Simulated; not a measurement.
## Do energy and pressure agree? Two volumes of CuZn (P4mm, 2 atoms in the cell)

```xyz
2
Lattice="2.9411 0.0000 0.0000 0.0000 2.9411 0.0000 0.0000 0.0000 2.9411" Properties=species:S:1:pos:R:3 pbc="T T T"
Zn     1.4706     1.4706     1.5206
Cu     0.0000     0.0000     0.0000
```

Computed with PBE, PAW files (plane waves).

Settings: basis.ecutwfc = 1010 eV; kpoints.mp_grid.grid = 11 11 11; hamiltonian.xc = pbe; hamiltonian.pseudopotentials = {kind: paw} (the program's default PAW files); scf.occupations.method = gaussian; scf.occupations.width = 0.1 eV. This cutoff ends a ladder whose last two steps agree within 1 meV/atom.

The second cell is the first with its lattice scaled by 0.98, at the same fractional positions.

The starting cell has typed, rounded lattice constants, without a prior relaxation at this level. Its lattice was rescaled by up to half a per cent. One atom was moved a little off its site on purpose. Spin polarisation is off. The program's pressure includes its estimate of the finite-basis (Pulay) stress.

| cell | volume (Å³/atom) | pressure (GPa) | F less the first cell's (meV/atom) |
|---|---|---|---|
| first | 12.7210 | 2.69 | 0.00 |
| second | 11.9729 | 11.73 | ? |

Estimate the energy of the second cell from the pressures, and the bulk modulus between the two volumes.

With P = −dF/dV, the trapezoid gives ΔF ≈ −(P₁ + P₂)/2 · ΔV = −(7.210 GPa) · (-0.7481 Å³) = 33.67 meV/atom (1 eV/Å³ = 160.22 GPa). The modulus at fixed fractional positions is B = −ΔP/Δln V = 149 GPa, a mean over the interval; zero pressure lies outside it, so this is not the modulus at equilibrium. P(V) is curved, so the trapezoid lies high by about |ΔV|³·B·(1 + B′)/(12·V̄²) = 1.07 meV/atom for an assumed B′ = 4, which leaves 32.60 meV/atom. The runs gave 32.45 meV/atom, a miss of 0.15 meV/atom. Cases were kept where this miss is small, so the page shows the method and is no test of it.

Left out of this page: 15 runs of the series outside the window shown, repeating another row's setting, or not comparable.

Keys are those of the program.
